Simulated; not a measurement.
Consider this model of amorphous Si30N40W. The frame is taken from the quench, at a set temperature of 300 K (mean kinetic temperature of the stretch 328 K), run with the CHGNet potential and a short-range wall. N atoms were pushed apart under 1.9 Å during the dynamics, to hinder bonds among them. The volume is set by the preparation, not predicted. It is a model cell: composition and starting density were chosen by hand, and all elements were melted together. Formal charges leave 6 electrons over. Levels lie close to the Fermi energy in this frame, and no moments were tried. The stretch lasted under a few ps.

```
CELL_PARAMETERS angstrom
      9.30528     0.00000     0.00000
      0.00000     9.30528     0.00000
      0.00000     0.00000     9.30528
ATOMIC_POSITIONS crystal
  Si 0.93866 0.68561 0.06714
  Si 0.15027 0.46792 0.99605
  Si 0.44228 0.96631 0.96723
  Si 0.10941 0.71395 0.76234
  Si 0.44276 0.51094 0.18212
  Si 0.86168 0.24476 0.09772
  Si 0.35805 0.80824 0.44608
  Si 0.10000 0.94548 0.96446
  Si 0.18409 0.54775 0.29003
  Si 0.58094 0.80694 0.23887
  Si 0.88762 0.48102 0.88423
  Si 0.48215 0.79455 0.72055
  Si 0.47573 0.27942 0.60766
  Si 0.54966 0.25598 0.03712
  Si 0.27397 0.21826 0.83545
  Si 0.59050 0.59388 0.47059
  Si 0.79652 0.96975 0.45083
  Si 0.60470 0.63196 0.96133
  Si 0.01304 0.05441 0.74471
  Si 0.65580 0.21768 0.33098
  Si 0.02332 0.20689 0.39988
  Si 0.90644 0.95543 0.22207
  Si 0.08657 0.79059 0.47658
  Si 0.86930 0.47505 0.31760
  Si 0.36824 0.23778 0.32000
  Si 0.22613 0.08678 0.54031
  Si 0.67145 0.09059 0.83022
  Si 0.78793 0.23297 0.65201
  Si 0.34848 0.78909 0.12183
  Si 0.92329 0.50985 0.56510
  N  0.99447 0.58123 0.21569
  N  0.75916 0.35086 0.23003
  N  0.41610 0.87759 0.28788
  N  0.41439 0.16100 0.94507
  N  0.55905 0.62073 0.28392
  N  0.22701 0.91102 0.53766
  N  0.96212 0.13487 0.21834
  N  0.83402 0.08497 0.75399
  N  0.32431 0.41646 0.28097
  N  0.05795 0.11651 0.57990
  N  0.21289 0.16329 0.36543
  N  0.50636 0.75146 0.53656
  N  0.05269 0.60722 0.90868
  N  0.71139 0.17430 0.99885
  N  0.77570 0.55924 0.46437
  N  0.57864 0.65090 0.79106
  N  0.51260 0.20040 0.20405
  N  0.03503 0.87567 0.80405
  N  0.55104 0.94293 0.80428
  N  0.96373 0.36369 0.99514
  N  0.78660 0.61521 0.98318
  N  0.26718 0.90835 0.01156
  N  0.29697 0.72103 0.76598
  N  0.11513 0.12466 0.88532
  N  0.28385 0.61237 0.11256
  N  0.61508 0.22849 0.71704
  N  0.00627 0.39540 0.42152
  N  0.21570 0.67805 0.40911
  N  0.50897 0.20924 0.44803
  N  0.48929 0.46927 0.57329
  N  0.97763 0.86423 0.08199
  N  0.32878 0.18865 0.66005
  N  0.02063 0.66260 0.60287
  N  0.72564 0.91898 0.25808
  N  0.53046 0.46027 0.02300
  N  0.24176 0.40170 0.86394
  N  0.53168 0.79392 0.05503
  N  0.80371 0.17032 0.46045
  N  0.85712 0.40654 0.71576
  N  0.95182 0.88660 0.39296
  W  0.40410 0.52505 0.75327
```

Level of theory: PBE, scalar-relativistic without spin-orbit coupling (plane waves to 420 eV, PAW). Sampling: the zone centre alone; Fermi-Dirac width 0.02 eV; no spin polarisation. One k-point is coarse where levels lie close to the Fermi energy, as here: forces can move by some tenths of an eV/Å on a denser mesh.

### Question
What static pressure (without the ions' kinetic part) does the frame have on this sampling and cutoff?

### Answer
2.76 GPa

### Question
What forces act on the atoms?

### Answer

| atom | Fx | Fy | Fz |
|---|---|---|---|
| Si1 | 0.34 | -1.40 | -0.63 |
| Si2 | -1.98 | -0.44 | 2.40 |
| Si3 | 0.88 | 2.65 | -2.54 |
| Si4 | 0.25 | 0.23 | -0.26 |
| Si5 | -0.25 | 1.18 | -1.15 |
| Si6 | 0.09 | 1.53 | 0.10 |
| Si7 | -1.68 | -0.72 | -0.24 |
| Si8 | -0.52 | 1.41 | -1.19 |
| Si9 | -1.19 | -1.02 | -2.67 |
| Si10 | 1.56 | 0.68 | 0.55 |
| Si11 | 0.11 | 0.54 | -0.12 |
| Si12 | 0.09 | -1.09 | -0.13 |
| Si13 | 1.43 | 0.60 | 1.32 |
| Si14 | -1.21 | 1.19 | -0.65 |
| Si15 | -0.78 | 0.65 | 1.14 |
| Si16 | -0.05 | 0.04 | 0.08 |
| Si17 | -3.34 | -2.20 | 3.38 |
| Si18 | 1.56 | -0.93 | 1.89 |
| Si19 | -1.07 | -0.61 | -0.15 |
| Si20 | -0.42 | 0.92 | 0.69 |
| Si21 | -0.43 | -1.06 | 0.34 |
| Si22 | 0.70 | -0.65 | 0.40 |
| Si23 | -0.78 | 0.55 | 0.18 |
| Si24 | -0.77 | 0.35 | -2.07 |
| Si25 | 1.53 | 0.98 | -0.33 |
| Si26 | 1.74 | 2.25 | -0.95 |
| Si27 | -1.13 | -0.31 | 0.03 |
| Si28 | 0.09 | 0.76 | -0.66 |
| Si29 | -1.54 | -1.37 | 1.71 |
| Si30 | 0.07 | -0.39 | 2.04 |
| N31 | -0.55 | 0.34 | 0.41 |
| N32 | 0.43 | -0.53 | -0.01 |
| N33 | -0.89 | -0.51 | -1.92 |
| N34 | 0.93 | -0.42 | 0.54 |
| N35 | 0.17 | -0.27 | 0.44 |
| N36 | 1.64 | -3.52 | -0.63 |
| N37 | -0.76 | -0.26 | -0.62 |
| N38 | 1.05 | 0.31 | -0.41 |
| N39 | -0.01 | -1.18 | 1.03 |
| N40 | -2.80 | 1.79 | -0.46 |
| N41 | -0.80 | -0.66 | 1.46 |
| N42 | 0.11 | 0.97 | 0.59 |
| N43 | -1.89 | 0.06 | 0.83 |
| N44 | 0.31 | -0.23 | -0.34 |
| N45 | 0.05 | -0.64 | -0.93 |
| N46 | -1.55 | 0.31 | -1.44 |
| N47 | 0.06 | 0.10 | -0.26 |
| N48 | 0.44 | 0.76 | -0.30 |
| N49 | -1.00 | 1.00 | 1.61 |
| N50 | 0.07 | -1.24 | 1.39 |
| N51 | 0.70 | 0.17 | 0.18 |
| N52 | 2.90 | -0.60 | 0.89 |
| N53 | 1.85 | -1.44 | -0.68 |
| N54 | 0.41 | -1.32 | -0.22 |
| N55 | 0.82 | 1.01 | 1.52 |
| N56 | 0.29 | 0.75 | -0.24 |
| N57 | 0.13 | 1.09 | 0.83 |
| N58 | 1.16 | 1.17 | -0.60 |
| N59 | -0.08 | 0.03 | -1.03 |
| N60 | -0.24 | -0.78 | 0.15 |
| N61 | 0.48 | 0.61 | -0.21 |
| N62 | -1.68 | -0.83 | -0.02 |
| N63 | 0.13 | 0.28 | 1.18 |
| N64 | 0.15 | 1.02 | 0.13 |
| N65 | -0.37 | -0.65 | 0.13 |
| N66 | 2.81 | -1.19 | -3.04 |
| N67 | -0.72 | -0.44 | -0.06 |
| N68 | 0.32 | 1.00 | -0.12 |
| N69 | 1.09 | 0.62 | -2.10 |
| N70 | 2.28 | -0.16 | -0.91 |
| W71 | -0.75 | -0.83 | 0.73 |
(forces in eV/Å)
